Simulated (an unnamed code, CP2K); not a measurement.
A CP2K input for a self-consistent single point of CsCd4As3 (P4/mmm, 8 atoms in the cell) (DFT LDA (Pade form), GPW, DZVP-MOLOPT-SR-GTH basis, GTH-PADE potentials (GTH_POTENTIALS)):

```
&GLOBAL
  PROJECT scf
  RUN_TYPE ENERGY_FORCE
  PRINT_LEVEL LOW
&END GLOBAL
&FORCE_EVAL
  METHOD Quickstep
  STRESS_TENSOR ANALYTICAL
  &DFT
    BASIS_SET_FILE_NAME BASIS_MOLOPT
    POTENTIAL_FILE_NAME GTH_POTENTIALS
    &QS
      METHOD GPW
      EPS_DEFAULT 1E-10
    &END QS
    &MGRID
      CUTOFF 500
      REL_CUTOFF 40
      NGRIDS 5
    &END MGRID
    &SCF
      SCF_GUESS ATOMIC
      EPS_SCF 1E-7
      MAX_SCF 100
      ADDED_MOS 12
      &DIAGONALIZATION
        ALGORITHM STANDARD
      &END DIAGONALIZATION
      &MIXING
        METHOD BROYDEN_MIXING
        ALPHA 0.2
        NBUFFER 12
        BETA 1
      &END MIXING
      &SMEAR ON
        METHOD FERMI_DIRAC
        ELECTRONIC_TEMPERATURE [K] 232.09
      &END SMEAR
    &END SCF
    &KPOINTS
      SCHEME MONKHORST-PACK 3 3 2
      GAMMA_CENTERED T
    &END KPOINTS
    &XC
      &XC_FUNCTIONAL PADE
      &END XC_FUNCTIONAL
    &END XC
    &PRINT
      &MO
        EIGENVALUES T
        OCCUPATION_NUMBERS T
        NDIGITS 8
        FILENAME mo
        &EACH
          QS_SCF 0
        &END EACH
        ADD_LAST NUMERIC
      &END MO
      &MULLIKEN OFF
      &END MULLIKEN
    &END PRINT
  &END DFT
  &SUBSYS
    &CELL
      ABC 4.45130700 4.45130700 10.72898100
      ALPHA_BETA_GAMMA 90.00000000 90.00000000 90.00000000
      PERIODIC XYZ
    &END CELL
    &COORD
      SCALED
      Cs       0.00000000     0.00000000     0.50000000
      Cd       0.50000000     0.00000000     0.83880000
      Cd       0.50000000     0.00000000     0.16120000
      Cd       0.00000000     0.50000000     0.83880000
      Cd       0.00000000     0.50000000     0.16120000
      As       0.50000000     0.50000000     0.70311000
      As       0.50000000     0.50000000     0.29689000
      As       0.00000000     0.00000000     0.00000000
    &END COORD
    &KIND Cs
      BASIS_SET DZVP-MOLOPT-SR-GTH-q9
      POTENTIAL GTH-PADE-q9
    &END KIND
    &KIND Cd
      BASIS_SET DZVP-MOLOPT-SR-GTH-q12
      POTENTIAL GTH-PADE-q12
    &END KIND
    &KIND As
      BASIS_SET DZVP-MOLOPT-SR-GTH-q5
      POTENTIAL GTH-PADE-q5
    &END KIND
  &END SUBSYS
  &PRINT
    &FORCES ON
    &END FORCES
    &STRESS_TENSOR ON
    &END STRESS_TENSOR
  &END PRINT
&END FORCE_EVAL
```

Write the same calculation as an input for the unnamed code.

One input that does it (others would too):

Unnamed-code input:
```yaml
# CsCd4As3
crystal:
  lattice:
    - [4.45130700, 0.00000000, 0.00000000]
    - [0.00000000, 4.45130700, 0.00000000]
    - [0.00000000, 0.00000000, 10.72898100]
  atoms:
    - { symbol: Cs, position: [0.00000000, 0.00000000, 0.50000000] }
    - { symbol: Cd, position: [0.50000000, 0.00000000, 0.83880000] }
    - { symbol: Cd, position: [0.50000000, 0.00000000, 0.16120000] }
    - { symbol: Cd, position: [0.00000000, 0.50000000, 0.83880000] }
    - { symbol: Cd, position: [0.00000000, 0.50000000, 0.16120000] }
    - { symbol: As, position: [0.50000000, 0.50000000, 0.70311000] }
    - { symbol: As, position: [0.50000000, 0.50000000, 0.29689000] }
    - { symbol: As, position: [0.00000000, 0.00000000, 0.00000000] }
kpoints:
  mp_grid: { grid: [3, 3, 2] }
hamiltonian:
  xc: lda
  pseudopotentials: { paw: { folder: ./paw }, kind: paw }
scf:
  occupations: { method: fermi_dirac, width: 0.02 }
output:
  forces: true
  eigenvalues: true
  stress: true
```

Basis settings and potentials, where a program has them, do not carry over. This input uses DFT, LDA (PW92), plane waves, PAW files made with PBE. LDA parametrisations can differ slightly between programs.

The starting cell comes from a database of computed structures (which also holds hypothetical and non-ambient phases and stackings), without a prior relaxation at this level. For this run, on top of that: lattice scaled by 0.98.
